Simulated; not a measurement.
The reference is P in the black-P type structure (space group Cmce, No. 64; layered, stacked along the Cartesian y axis).

```xyz
4
Lattice="1.6511 -5.3454 0.0000 1.6511 5.3454 0.0000 0.0000 0.0000 4.4666" Properties=species:S:1:pos:R:3 pbc="T T T"
P      1.6511     1.0594     2.6132
P      1.6511    -1.0594     1.8534
P      1.6511    -4.2861     4.0867
P      1.6511     4.2861     0.3799
```

Cartesian axes are those of the cell as printed.

Calculations: r2SCAN+rVV10, PAW, 500 eV (no spin-orbit coupling), earlier PAW set.

For the base:

The pressure comes out as 0.0 GPa and the shortest interatomic distance is 2.213 Å. The band gap is zero.

Modification: biaxial strain +0.48 %, plane normal [001], relaxed out of plane (Cartesian); in-plane vectors clamped, the third vector and the atoms free.

Question: Estimate the effect on the pressure, shortest interatomic distance and band gap.

Answer: The pressure (mean of the normal stresses, compression positive) goes from zero to -0.4 GPa; the shortest interatomic distance increases by 0.004 Å, from 2.213 Å to 2.217 Å; the band gap is still zero.

Whether these cells are dynamically stable was not tested. Gaps under 0.05 eV, about the width of the smearing, are given as zero. The zero or small gap of P can change with the level of theory.
